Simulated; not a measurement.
Functionals compared on the (11-21) surface of W2C in its 1x1 cell (cut with top plane 2 C + 3 W, bottom plane 2 C + 3 W), outermost plane spacing 0.19 Å in the ideal cut (one of several cuts of this face), with 2 W a cell over the bulk's ratio, in the program (plane waves, PAW). The structure was relaxed with PBE; the other rows are single points on it. Cutoff 420 eV.

Set-up: 44 atoms, C14W30, 9.6 Å thick at the start (thin: gaps and levels are the slab's own); mesh 6x6x1; 0.1 eV smearing; dipole correction on; all atoms relaxed; held to the start's symmetry, so lower structures may exist; no spin, no spin-orbit, no U. These notes are the PBE run's.

| functional | work function of the top face (eV) | rough cost of the single point |
|---|---|---|
| PBE | 4.72 | – |
| LDA | 5.04 | very roughly 9 core-minutes |
| PBEsol | 4.83 | roughly 9 core-minutes |
| RPBE | 4.57 | about 10 core-minutes (a rough figure) |

The program is a code for electronic structure.
